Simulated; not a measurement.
The parent structure is InAs in the zinc blende structure (space group F-43m, No. 216).

```
InAs
1.0
    0.00000     3.09316     3.09316
    3.09316     0.00000     3.09316
    3.09316     3.09316     0.00000
As In
1 1
Cartesian
  4.63974   4.63974   4.63974
  0.00000   0.00000   0.00000
```

Cartesian axes are those of the cell as printed.

Method: PBE, no spin-orbit coupling.

Strains are applied to the cell and any free atomic positions relax; under biaxial strain the out-of-plane vector relaxes too.

One change was made to it. Results:

```csv
quantity,base,after
energy relative to the base (free energy F),0 meV/atom,+1.1 meV/atom
shortest interatomic distance,267.9 pm,267.3 pm
"pressure (mean of the normal stresses, compression positive)",0.0 GPa,0.0 GPa
```

Question: Name the change that was made.
A. isotropic strain −2.38 %
B. tensor shear ε_xy = +0.96 %
C. biaxial strain +0.70 %, plane normal [110], relaxed out of plane
D. biaxial strain +0.56 %, plane normal [001], relaxed out of plane
E. isotropic strain −2.03 %

Answer: B, tensor shear ε_xy = +0.96 %. For comparison, the shortest interatomic distance in the other runs: isotropic strain −2.38 % gives 261.5 pm; isotropic strain −2.03 % gives 262.4 pm; biaxial strain +0.56 %, plane normal [001], relaxed out of plane gives 268.4 pm; biaxial strain +0.70 %, plane normal [110], relaxed out of plane gives 268.4 pm.

A biaxial case was relaxed in a doubled cell and then solved in the primitive one. A case with no gap was solved on a k-mesh chosen for an insulator, which is coarse for it. Stability against distortions was not tested. The final runs are not spin-polarised.
